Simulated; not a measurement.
Results of r²SCAN (PAW) for CsCl-type SrTe (model structure).

Numerical settings: plane-wave cutoff 500 eV, 10×10×10 k mesh, Fermi–Dirac smearing 0.05 eV, scalar-relativistic PAW data made under PBE.

Cell (relaxed at this level):

Space group Pm-3m (No. 221); a = b = c = 4.079 Å, α = β = γ = 90.00°

| atom | site | symmetry | x | y | z |
|---|---|---|---|---|---|
| Sr | 1a | m-3m | 0.0000 | 0.0000 | 0.0000 |
| Te | 1b | m-3m | 0.5000 | 0.5000 | 0.5000 |

Question: What does this level give for the band gap?

Answer: 
- band gap: 0.91 eV (on the SCF k mesh)

Note: the relaxation could raise the start's symmetry but not lower it, so the cell can be a saddle point.

Spin–orbit coupling is not included; with these elements it can move the gap by several tenths of an eV or more.

The computed numbers hold no vibrational or temperature effects.

A model structure was made by putting elements into a prototype or built by hand; it is no filed structure, need not be a known phase, and can be a saddle point held by its symmetry.

The program is an electronic-structure code.
